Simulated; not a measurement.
CdIn₂O₄ (Fd-3m, No. 227, 14 atoms in the cell; start mp-19803)

Level of theory: r²SCAN+rVV10 (plane waves, PAW).

Settings: plane-wave cutoff 500 eV, 8×8×8 k mesh, Fermi–Dirac smearing 0.05 eV, scalar-relativistic PAW data made under PBE.

Cell (relaxed at this level):

```
CELL_PARAMETERS angstrom
      0.00000     4.58612     4.58612
      4.58612     0.00000     4.58612
      4.58612     4.58612     0.00000
ATOMIC_POSITIONS crystal
  Cd 0.25000 0.25000 0.25000
  Cd 0.00000 0.00000 0.00000
  In 0.12500 0.62500 0.62500
  In 0.62500 0.62500 0.12500
  In 0.62500 0.12500 0.62500
  In 0.62500 0.62500 0.62500
  O  0.86202 0.86202 0.86202
  O  0.83605 0.38798 0.38798
  O  0.86202 0.86202 0.41395
  O  0.38798 0.83605 0.38798
  O  0.41395 0.86202 0.86202
  O  0.38798 0.38798 0.38798
  O  0.86202 0.41395 0.86202
  O  0.38798 0.38798 0.83605
```

- band gap: 1.56 eV (on the SCF k mesh)

Note: the relaxation could not lower the start's symmetry, so the cell can be a saddle point above a distorted one.

Spin–orbit coupling is not included.

Computed values are for the static lattice.

It cost very roughly 2.2 core-minutes of CPU time.

A start named mp-… is a Materials Project structure, which need not be a measured phase.
